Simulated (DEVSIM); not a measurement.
Structure: TiN/SiO2/p-Si capacitor, at 300 K.

```csv
layer (left to right),material,thickness (nm),Na (cm⁻³)
1,SiO2,28.0,-
2,Si,11000,2.7e15
```

Metal gate on the left, work function 4.7 eV. Fixed charge at the semiconductor interface 5.4e11 cm⁻² (in units of +e); no interface traps.

Constants are typed, rounded textbook-type inputs, not results; the design itself was drawn at random and stands for no fabricated device. Values at 300 K; Nc and Nv go as T^1.5, mobilities as T to minus their exponent, the gap by Varshni's rule with the affinity fixed.

```csv
parameter,SiO2,Si
gap (eV),9,1.124
affinity (eV),0.9,4.05
permittivity,3.9,11.7
Nc (cm⁻³),-,2.86e19
Nv (cm⁻³),-,3.1e19
Varshni α (eV/K),-,0.000473
Varshni β (K),-,636
```

Model (solved in DEVSIM): 1D Poisson equation in equilibrium, Boltzmann statistics, complete ionisation; no quantum confinement or tunnelling. Metal contacts follow the ideal Schottky-Mott rule: no Fermi-level pinning, no interface dipoles.

The temperature was swept, all else fixed.

```json
[
 {"temperature (K)": "250", "threshold voltage (band bending 2φF) (V)": "-0.04", "flat-band voltage (V)": "-0.99", "minimum of the low-frequency capacitance (μF/cm²)": "0.0169"},
 {"temperature (K)": "300", "threshold voltage (band bending 2φF) (V)": "-0.10", "flat-band voltage (V)": "-0.93", "minimum of the low-frequency capacitance (μF/cm²)": "0.0181"},
 {"temperature (K)": "350", "threshold voltage (band bending 2φF) (V)": "-0.16", "flat-band voltage (V)": "-0.87", "minimum of the low-frequency capacitance (μF/cm²)": "0.0204"},
 {"temperature (K)": "400", "threshold voltage (band bending 2φF) (V)": "-0.23", "flat-band voltage (V)": "-0.81", "minimum of the low-frequency capacitance (μF/cm²)": "0.0243"},
 {"temperature (K)": "450", "threshold voltage (band bending 2φF) (V)": "-0.30", "flat-band voltage (V)": "-0.75", "minimum of the low-frequency capacitance (μF/cm²)": "0.0290"},
 {"temperature (K)": "500", "threshold voltage (band bending 2φF) (V)": "-0.38", "flat-band voltage (V)": "-0.68", "minimum of the low-frequency capacitance (μF/cm²)": "0.0390"}
]
```

From the first row to the last the threshold voltage (band bending 2φF) goes from -0.04 to -0.38. From the first row to the last the flat-band voltage goes from -0.99 to -0.68.
